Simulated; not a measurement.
rock salt CdO, (110) cell, on its own PBE lattice.

```xyz
4
Lattice="3.3711 0.0000 0.0000 0.0000 4.7682 0.0000 0.0000 0.0000 3.3711" Properties=species:S:1:pos:R:3 pbc="T T T"
Cd     0.0000     0.0000     0.0000
O      0.0000     2.3841     0.0000
Cd     1.6856     2.3841     1.6856
O      1.6856     0.0000     1.6856
```

Values marked by level come from PBE (plane waves to 420 eV, PAW); PBE with spin-orbit coupling (plane waves to 420 eV, PAW); HSE06 (plane waves to 420 eV, PAW); HSE06 with spin-orbit coupling (plane waves to 420 eV, PAW). Geometries and values that name no level are of the first. Values not marked SOC have no spin–orbit coupling; PBE gaps are too small against experiment. Its k-point mesh 9×7×9, Fermi–Dirac width 0.01 eV. HSE06 ran on meshes of its own (6×4×6, 5×4×5); its edges and gaps are taken over the mesh and over extra points off it, mostly where PBE has its edges.

All levels ran on one geometry.

```json
[
 {"level": "PBE", "mesh": "9×7×9", "gap (eV)": "closed, bands overlapping by 0.5", "valence edge over the mean potential (eV)": "–", "conduction edge (eV)": "–"},
 {"level": "HSE06", "mesh": "6×4×6", "gap (eV)": "___", "valence edge over the mean potential (eV)": "___", "conduction edge (eV)": "___"},
 {"level": "PBE+SOC", "mesh": "9×7×9", "gap (eV)": "closed, bands overlapping by 0.5", "valence edge over the mean potential (eV)": "–", "conduction edge (eV)": "–"},
 {"level": "HSE06+SOC", "mesh": "5×4×5", "gap (eV)": "___", "valence edge over the mean potential (eV)": "___", "conduction edge (eV)": "___"}
]
```

Task: Complete the blanks.

Result: 
- HSE06, gap (eV): 0.80
- HSE06, valence edge over the mean potential (eV): 2.17
- HSE06, conduction edge (eV): 2.96
- HSE06+SOC, gap (eV): 0.79
- HSE06+SOC, valence edge over the mean potential (eV): 2.18
- HSE06+SOC, conduction edge (eV): 2.96
